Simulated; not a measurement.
**Co2Si (Pnma, No. 62)**

Level of theory: LDA (PAW).

Numerical settings: plane-wave cutoff 500 eV, 8×10×6 k mesh (along the axes of the cell as run), Fermi–Dirac smearing 0.05 eV, spin-polarised start, scalar-relativistic PAW data made under PBE.

Cell: relaxed at this level.

```
Property                            Result
---------------------------  -------------
equilibrium volume per atom   9.98 Å³/atom
band gap                     zero (no gap)
```

Note: a ferromagnetic order was assumed, not searched for or taken from measurement, and the run ended with small moments of 0.09 and 0.15 μB on the two kinds of Co site; the volume lies 8 % below that of the published cell.

The computed numbers hold no vibrational or temperature effects.

It cost around 30 core-minutes (rough) of CPU time.
